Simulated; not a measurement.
What it costs to change the join: bcc Mo (1 1 0) on monoclinic HfO2 (0 1 0)

Periodic stacks without vacuum, bcc Mo (1 1 0) on monoclinic HfO2 (0 1 0); both interfaces of a cell carry the change. As cut, the substrate ends in O and O planes and the film in Mo and Mo planes. All cells share the in-plane lattice within 0.1 %; atoms, period and the film's lateral shift were relaxed first with the CHGNet potential, then at PBE, once from one start each, so registries can end apart. The unchanged cell is such a single relaxation too: if a lower arrangement of it exists, the changes cost more than shown. A relaxation keeps the symmetry of its start, so cells that end above P1 had no distortion open that lowers it.

Plane-wave PAW runs of the program, PBE at 420 eV, without spin–orbit coupling or a Hubbard term. The stacks are run without spin polarisation. The cells are models built for this series, cut from the relaxed bulk crystals, not measured interface structures.

```
cell                                                                     atoms gained or lost  period at the end (Å)  total energy (eV)  energy per guest cation (eV)
-----------------------------------------------------------------------  --------------------  ---------------------  -----------------  ----------------------------
unchanged                                                                                   –                  25.83        -268864.755                             –
1 Mg on Hf sites of the substrate and one O taken out at each interface    −2 Hf, +2 Mg, −2 O                  25.95        -240128.075                             ?
2 Al on Hf sites of the substrate and one O taken out at each interface    +4 Al, −4 Hf, −2 O                  25.20        -206983.676                         +0.99
2 La on Hf sites of the substrate and one O taken out at each interface    −4 Hf, +4 La, −2 O                  26.43        -229840.964                         +0.30
```

References, each relaxed at the same level, as energy of the whole oxide per cation: Al from corundum, -1392.402 eV; Hf from monoclinic HfO2, -16861.680 eV; La from hexagonal La2O3, -7106.034 eV; Mg from rock-salt MgO, -2494.139 eV.

Q: Work out the missing value, for «1 Mg on Hf sites of the substrate and one O taken out at each interface», and say where it stands among the rows.

A: [-240128.075 − (-268864.755) + 2 × (-16861.680) − 2 × (-2494.139)] / 2 = +0.80 eV, number 2 of 3 from the lowest. A positive value means that the change costs energy against the references at 0 K, at PBE.
